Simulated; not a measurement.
Defect: Nb vacancy in bcc Nb, neutral cell. Level of theory: PBE, PAW (plane waves to 420 eV).

Settings: 36 host sites, the relaxed PBE lattice, a 2×2×3 k-point mesh shifted by half a step, smearing 0.10 eV, spin-restricted, no image-charge correction. No zero-point or tunnelling terms. Forms of the defect that were not tried may lie lower.

Barriers: single points on a 3×3×4 k-point mesh shifted by half a step at the bands' geometries (they differ from the bands' own by up to 0.15 eV, and are uncertain by about as much).

The step: a nearby Nb atom hops onto the vacant site; the atom moves 2.71 Å along (-0.47, -0.47, 0.48) of the unit cell; the moving atom starts with neighbours Nb at 2.83, 4 Nb at 2.87, Nb at 2.88, Nb at 2.94, 2 Nb at 3.22, Nb at 3.26, 3 Nb at 3.36 Å and ends with Nb at 2.83, 4 Nb at 2.87, Nb at 2.89, Nb at 2.94, 2 Nb at 3.21, Nb at 3.27, 3 Nb at 3.36 Å.

Q: Give the migration barrier of this step at the level PBE, PAW.

A: 13.8 kcal/mol, the same both ways. At the saddle the moving atom has neighbours 6 Nb at 2.83, Nb at 3.50, Nb at 3.51, 2 Nb at 3.56, 2 Nb at 3.58 Å. The saddle point's order was not checked, and it lies on a symmetry element of the cell, where a band can be held.
